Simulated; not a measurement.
The structure below was relaxed with PBE-D3(BJ) (PAW, without spin-orbit coupling).

```yaml
crystal:
  lattice:
    - [2.16176, -5.99243, 0.00000]
    - [2.16176, 5.99243, 0.00000]
    - [0.00000, 0.00000, 4.57521]
  atoms:
    - { symbol: Sb, position: [0.38072, 0.61928, 0.53586] }
    - { symbol: Sb, position: [0.61928, 0.38072, 0.46414] }
    - { symbol: Sb, position: [0.88072, 0.11928, 0.96414] }
    - { symbol: Sb, position: [0.11928, 0.88072, 0.03586] }
```

Question: Find the space group and the Wyckoff positions.

Answer: Space group Cmce (No. 64); a = 4.324 Å, b = 11.985 Å, c = 4.575 Å, α = β = γ = 90.00°

| atom | site | symmetry | x | y | z |
|---|---|---|---|---|---|
| Sb | 8f | m.. | 0.0000 | 0.3807 | 0.4641 |

Question: Describe the coordination.

Answer: The crystal has 8 atoms in its conventional cell. Conventional cell: a = 4.3235 Å, b = 11.9849 Å, c = 4.5752 Å, α = β = γ = 90.00°. Sb is surrounded by 3 Sb at 2.878–2.918 Å (trigonal pyramidal). (Neighbours: up to the widest gap in distance over summed covalent radii, below 1.35, at either atom.)

No phonon test of stability was made. The cell was made from P by this change: P → Sb; the result is a hypothetical phase, not in the database extracts checked.
